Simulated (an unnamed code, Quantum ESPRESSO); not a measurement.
MgSiH2O4 (Pm, 8 atoms in the cell) computed with different codes at matched settings

Zone-centre phonon calculation.

```
CELL_PARAMETERS angstrom
      4.33505     0.00000     0.00000
      0.00000     2.85961     0.00000
     -0.27989     0.00000     4.79298
ATOMIC_POSITIONS crystal
  Mg 0.50036 0.50000 0.47539
  Si 0.00098 0.00000 0.00247
  H  0.97852 0.00000 0.51691
  H  0.46535 0.50000 0.97146
  O  0.22371 0.00000 0.30909
  O  0.24809 0.50000 0.85942
  O  0.80259 0.00000 0.65865
  O  0.77189 0.50000 0.10642
```

Shared settings, as the unnamed code writes them: kpoints.mp_grid.grid = 4 6 4; scf.occupations.method = fixed. Potentials and cutoffs stand in the table.

```csv
code,model,"highest zone-centre frequency, without LO-TO term (cm⁻¹)",mean ε∞ at this mesh,cutoff
unnamed code,"LDA (PW92), PAW files made with PBE",2366,3.23,default
Quantum ESPRESSO,"LDA (PZ), GBRV 1.5 ultrasoft (LDA) pseudopotentials",2515,3.23,40 Ry
```

The spread over the programs that give each value: highest zone-centre frequency, without LO-TO term within 149.0 cm⁻¹; mean ε∞ at this mesh within 0.00 .

The highest mode is an O–H stretch. The two LDA parametrisations differ far too little to explain its spread, which comes mainly from the potentials and cutoffs: it measures numerical uncertainty, not a property of the functional or the crystal.

The starting cell comes from a database of computed structures (which also holds hypothetical and non-ambient phases and stackings), without a prior relaxation at this level.

Keys are those of the unnamed code.
